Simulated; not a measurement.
Reference: BP (F-43m), PBE with spin-orbit coupling, rigid bands (plane waves, PAW); axes and stresses refer to this cell.

```xyz
2
Lattice="0.0000 2.2601 2.2601 2.2601 0.0000 2.2601 2.2601 2.2601 0.0000" Properties=species:S:1:pos:R:3 pbc="T T T"
B      0.0000     0.0000     0.0000
P      1.1300     1.1300     1.1300
```

The hole conductivity mass is 0.43 mₑ and the electron conductivity mass comes out as 0.33 mₑ. The Seebeck coefficient, n-type 1e19 cm⁻³ comes out as -338 μV/K.

### Question
After one change the values are hole conductivity mass 0.35 mₑ; electron conductivity mass 0.33 mₑ; Seebeck coefficient, n-type 1e19 cm⁻³ -315 μV/K. Name the change that produced these shifts.
(A) uniaxial stress along [110] of 4 GPa (compression positive)
(B) biaxial stress in (111) of 8 GPa (compression positive)
(C) biaxial stress in (111) of 4 GPa (compression positive)
(D) hydrostatic pressure of -12 GPa (compression positive)

### Answer
A, uniaxial stress along [110] of 4 GPa (compression positive)

Masses are for dilute carriers at 300 K, harmonic means over directions unless an axis is named. Seebeck coefficients are for the stated density at 300 K, with one relaxation time for all states and whether or not that doping can be reached. Stresses and pressures are the targets of the relaxation.  The structure type is held under load, also where the real crystal would transform.
